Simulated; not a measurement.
Start of a relaxation of Ga(P,As) alloy cell Ga4As3P (zinc blende start), prepared with a machine-learned potential:

```yaml
crystal:
  lattice:
    - [-0.00147, 5.68255, 5.68086]
    - [5.67938, 0.00000, 5.67938]
    - [5.68086, 5.68255, -0.00147]
  atoms:
    - { symbol: Ga, position: [0.00950, 0.99050, 0.00950] }
    - { symbol: Ga, position: [0.00599, 0.00460, 0.48482] }
    - { symbol: Ga, position: [0.00950, 0.49050, 0.00950] }
    - { symbol: Ga, position: [0.00599, 0.50459, 0.48482] }
    - { symbol: Ga, position: [0.48482, 0.00460, 0.00599] }
    - { symbol: Ga, position: [0.49946, 0.00054, 0.49946] }
    - { symbol: Ga, position: [0.48482, 0.50459, 0.00599] }
    - { symbol: Ga, position: [0.49946, 0.50054, 0.49946] }
    - { symbol: P, position: [0.12472, 0.12528, 0.12472] }
    - { symbol: As, position: [0.12427, 0.12493, 0.62587] }
    - { symbol: P, position: [0.12472, 0.62528, 0.12472] }
    - { symbol: As, position: [0.12427, 0.62493, 0.62587] }
    - { symbol: As, position: [0.62587, 0.12493, 0.12427] }
    - { symbol: As, position: [0.62537, 0.12463, 0.62537] }
    - { symbol: As, position: [0.62587, 0.62493, 0.12427] }
    - { symbol: As, position: [0.62537, 0.62463, 0.62537] }
```

Level of theory: PBE (plane waves to 420 eV, PAW). Spin–orbit coupling is left out. Its k-point mesh 4×4×4, Fermi–Dirac width 0.01 eV.

Held fixed: nothing of the cell; free forces relaxed under 0.03 eV/Å.

What does it relax into, and how much energy is released?

The energy falls by 0.098 eV, and the end has space group Amm2, which the start had and the run cannot lower.

```yaml
crystal:
  lattice:
    - [0.00010, 5.68275, 5.68205]
    - [5.68215, 0.00000, 5.68215]
    - [5.68205, 5.68275, 0.00010]
  atoms:
    - { symbol: Ga, position: [0.00460, 0.99540, 0.00460] }
    - { symbol: Ga, position: [0.00319, 0.00231, 0.49219] }
    - { symbol: Ga, position: [0.00460, 0.49540, 0.00460] }
    - { symbol: Ga, position: [0.00319, 0.50231, 0.49219] }
    - { symbol: Ga, position: [0.49219, 0.00231, 0.00319] }
    - { symbol: Ga, position: [0.49983, 0.00017, 0.49983] }
    - { symbol: Ga, position: [0.49219, 0.50231, 0.00319] }
    - { symbol: Ga, position: [0.49983, 0.50017, 0.49983] }
    - { symbol: P, position: [0.12503, 0.12497, 0.12503] }
    - { symbol: As, position: [0.12484, 0.12505, 0.62505] }
    - { symbol: P, position: [0.12503, 0.62497, 0.12503] }
    - { symbol: As, position: [0.12484, 0.62505, 0.62505] }
    - { symbol: As, position: [0.62505, 0.12505, 0.12484] }
    - { symbol: As, position: [0.62528, 0.12472, 0.62528] }
    - { symbol: As, position: [0.62505, 0.62505, 0.12484] }
    - { symbol: As, position: [0.62528, 0.62472, 0.62528] }
```
